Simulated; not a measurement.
# Defect calculation: H interstitial in 4H silicon carbide

Level of theory: PBE, PAW (plane waves to 420 eV). A 3×2×1 supercell of 96 sites was used; the energies come from a 2×2×2 shifted sampling of its zone. Site at the start: void with 3C3Si nearest. Energies of charged states are corrected for periodic images (point charge plus alignment at distant sites). Dielectric constants: PBE linear response of the host. Host gap at this level: 2.23 eV. Finite-size and sampling errors can reach tenths of an eV here. PBE underestimates the host's gap, which shifts levels and can delocalise carriers. Spin–orbit coupling is left out. Each state is the lowest found from its start.

Formation energies E_f are given with the Fermi level at the valence-band maximum. Chemical conditions: C-rich (Δμ(H) = -0.32 eV, bounded by CH4 molecule; only phases computed here count, gases as isolated molecules at 0 K); Si-rich (Δμ(H) = -0.22 eV, bounded by CH4 molecule; only phases computed here count, gases as isolated molecules at 0 K). Reference phases: H: H2 molecule in a box.

The name describes the start; the neighbours show where the added atom ended.

```
charge         moment (μB)  largest move off a lattice site (Å)                 neighbours of the added atom at the end (Å)  image correction with alignment (eV)  E_f, C-rich (eV)  E_f, Si-rich (eV)
------  ------------------  -----------------------------------  ----------------------------------------------------------  ------------------------------------  ----------------  -----------------
+1      not spin-polarised                                 0.14  C 1.12, Si 1.88, Si 1.92, C 2.15, Si 2.17, C 2.20, Si 2.55                                  0.21              1.43               1.33
0                      1.0                                 0.03           Si 1.92, Si 1.92, Si 1.92, C 2.14, C 2.14, C 2.14                                  0.00              3.11               3.01
−1      not spin-polarised                                 0.11                                   Si 1.78, Si 1.78, Si 1.78                                  0.16              3.85               3.75
```

No other site or start that was run ended lower by more than 0.1 eV.

Transition levels above the valence-band maximum: ε(+1/0) = 1.68 eV; ε(0/−1) = 0.74 eV. On the lower envelope of the bound states, inside the gap: (+1/−1) at 1.21 eV; the others aren't thermodynamic.

Flagged in the runs: a host whose relaxation on this sampling wasn't shown to rest.
